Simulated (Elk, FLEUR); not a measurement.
## DyNi2 (Fd-3m, 6 atoms in the cell) computed with different codes at matched settings

Self-consistent single point.

```xyz
6
Lattice="0.0000 3.5433 3.5433 3.5433 0.0000 3.5433 3.5433 3.5433 0.0000" Properties=species:S:1:pos:R:3 pbc="T T T"
Dy     0.0000     0.0000     0.0000
Dy     1.7716     1.7716     1.7716
Ni     4.4291     4.4291     4.4291
Ni     4.4291     2.6575     2.6575
Ni     2.6575     2.6575     4.4291
Ni     2.6575     4.4291     2.6575
```
Moments meant for the start (each program seeds them in its own way; μB, in the order of the atoms Dy Dy Ni Ni Ni Ni): 5.0 5.0 0.0 0.0 0.0 0.0.

All programs got the same cell, k-point mesh and kind of occupations (in Elk's words: spinpol = true; swidth = 0.00367493 Ha); potentials, basis and cutoffs are each program's usual ones.

```
code                                                                                               model  size of the net moment (μB/atom)           cutoff
-----  -------------------------------------------------------------------------------------------------  --------------------------------  ---------------
Elk    PBEsol, all-electron FP-LAPW, Elk's shipped species files, APW+lo basis with extra local orbitals                              1.64         rgkmax 8
FLEUR                                    PBEsol, all-electron FLAPW (FLEUR), scalar-relativistic valence                              1.64  Kmax 3.8 1/bohr
```

The starting cell comes from a database of computed structures (which also holds hypothetical and non-ambient phases and stackings), without a prior relaxation at this level. On Elk's run: Spin-orbit coupling is off. The magnetic order is the one reached from the typed start; others were not searched systematically. With U or open f shells several self-consistent states can exist. The f electrons are in the valence without U or exact exchange, which can misplace them near the Fermi level. Spin-orbit terms, which matter for f shells, are left out. Values depend on the basis (sphere radii, cutoffs, local orbitals), which need not be converged.

Task: Read from the table whether the programs agree on the net moment. What does this moment leave out, and what cannot be compared between the programs?

Result: Yes, Elk and FLEUR agree to the digits shown. This is the spin moment only, since the orbital moment of Dy is left out without spin-orbit coupling. The zero of the Fermi level follows each program's convention, so Fermi levels cannot be compared directly. All-electron total energies share one zero, but their absolute values also depend on the relativistic treatment and the basis, so they are not compared here. Elk and FLEUR treat all electrons, but the usual bases taken here (sphere radii, linearisation, local orbitals, empty states) were not tested for convergence, so their agreement alone does not prove that the values are converged. Site moments depend on each program's spheres or projections; the total moment of the cell does not.

Left out of this page: unnamed code (unsound by tests on forces, stress, charge or solver warnings); Quantum ESPRESSO (stopped by limits of time or memory).
